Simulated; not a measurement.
Consider PbO (space group P4/nmm, No. 129; a = 3.9696 Å, c = 4.7054 Å).

Structures relaxed with plane-wave PAW DFT at the PBEsol-D3(BJ) level (unnamed code 420 eV), no spin-orbit coupling.

Base:

Simulated powder pattern, Cu Kα, λ = 1.54184 Å (kinematic, ideal powder, no thermal factors, no anomalous dispersion; the 8 strongest lines at most, above 2 %, up to 2θ = 90°):

| 2θ (°) | I/Imax (%) | hkl |
|---|---|---|
| 29.44 | 100 | (101) |
| 31.88 | 34 | (110) |
| 45.71 | 18 | (200) |
| 50.62 | 26 | (112) |
| 55.31 | 36 | (211) |
| 61.08 | 12 | (202) |
| 63.81 | 12 | (103) |
| 81.97 | 12 | (213) |

After one change:

Simulated powder pattern, Cu Kα, λ = 1.54184 Å (kinematic, ideal powder, no thermal factors, no anomalous dispersion; the 8 strongest lines at most, above 2 %, up to 2θ = 90°):

| 2θ (°) | I/Imax (%) |
|---|---|
| 29.62 | 100 |
| 32.08 | 34 |
| 46.00 | 18 |
| 50.95 | 26 |
| 55.67 | 36 |
| 61.49 | 12 |
| 64.24 | 12 |
| 82.57 | 12 |

Which of these changes matches the shifts?
A) isotropic strain −1.20 %
B) isotropic strain −2.40 %
C) isotropic strain −3.00 %
D) isotropic strain −0.60 %

D, isotropic strain −0.60 %. Its volume per atom is 18.20 Å³ against 18.54 Å³, and its space group is P4/nmm (No. 129).

No phonon test of stability was made.
